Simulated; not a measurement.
Base system: La (space group P6_3/mmc, No. 194; a = 3.770 Å, c = 12.081 Å).

The values are results of PBE/PAW, no spin-orbit coupling, not measurements.

Base values:

The lattice parameter a comes out as 7.125 bohr and the c/a ratio is 3.204. The band gap is zero.

Now apply this change: cell and atoms relaxed at a pressure of 3 GPa.

Question: Estimate the effect on the lattice parameter a.

Answer: The lattice parameter a falls by 0.249 bohr to 6.876 bohr.

Question: Estimate the effect on the c/a ratio.

Answer: The c/a ratio stays nearly the same (3.204 before, 3.207 after). So small a difference is comparable to what a change of k-mesh can cause, so its sign is not certain.

Question: Estimate the effect on the band gap.

Answer: The band gap remains zero.

Load acts through the strain it causes; cell and atoms are relaxed under it. The double-hcp stacking was kept under pressure; other stackings, such as fcc, were not compared, and stability against distortions was not tested.
